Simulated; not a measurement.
The parent structure is ScCl (space group R-3m, No. 166; a = 3.459 Å, c = 26.536 Å (hexagonal axes); ferromagnetic; layered, stacked along the Cartesian z axis).

Method: r2SCAN+rVV10/PAW, scalar-relativistic without spin-orbit coupling.

For the base:

| Item | Value |
|---|---|
| Shortest interatomic distance | 257.7 pm |

Perturbation: the layers are restacked (one layer a cell, next layer not shifted, start P-3m1; a/√3 is a third of the long diagonal of a hexagonal layer's cell, and shifts in brackets are in units of the in-plane vectors) and relaxed.

Starting cell:

```yaml
crystal:
  lattice:
    - [-1.72959, -2.99574, 0.00000]
    - [-1.72959, 2.99574, 0.00000]
    - [0.00000, 0.00000, -8.84547]
  atoms:
    - { symbol: Cl, position: [0.33333, 0.66667, 0.00000] }
    - { symbol: Sc, position: [0.66667, 0.33333, 0.81589] }
    - { symbol: Sc, position: [0.00000, 0.00000, 0.53186] }
    - { symbol: Cl, position: [0.33333, 0.66667, 0.34775] }
```

### Question
Estimate the effect on the gap between layers, layer repeat distance, energy relative to the base and shortest interatomic distance.

### Answer
The gap between layers is 3.56 Å; the layer repeat distance is 9.34 Å; the energy goes up by 0.01 eV/atom (to 0.01 eV only: unlike meshes or grids); the shortest interatomic distance remains 257.7 pm.

Other magnetic orders, which the real material may have, were not ruled out. Whether these cells are dynamically stable was not tested.
